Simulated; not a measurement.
Start from TiC in the rock salt structure (space group Fm-3m, No. 225; relaxed with 0.1 eV smearing).

```
TiC
1.0
    0.00000     2.14668     2.14668
    2.14668     0.00000     2.14668
    2.14668     2.14668     0.00000
C Ti
1 1
Direct
  0.00000   0.00000   0.00000
  0.50000   0.50000   0.50000
```

Cartesian axes are those of the cell as printed.

Level of theory: PBEsol (PAW; 420 eV plane waves; no SOC).

Before the change:

| Quantity | Result |
|---|---|
| Space group | Fm-3m (No. 225) |
| Pressure | 0.0 GPa |
| Shortest interatomic distance | 2.147 Å |

It is then changed as follows: the cell is compressed by 0.92 % along x with no lateral relaxation, atoms relaxed at fixed cell.

Problem. What does the calculation give for the space group after the change?

Solution. The space group changes from Fm-3m (No. 225) to I4/mmm (No. 139).

Problem. Estimate the effect on the energy relative to the base.

Solution. The energy goes up by 1.5 meV/atom.

Problem. What does the calculation give for the pressure after the change?

Solution. The pressure goes from zero to 2.6 GPa.

Problem. What does the calculation give for the shortest interatomic distance after the change?

Solution. The shortest interatomic distance decreases by 0.020 Å to 2.127 Å.

Each relaxation kept the symmetry of its starting cell; stability was not tested. Run without spin polarisation: TiC.
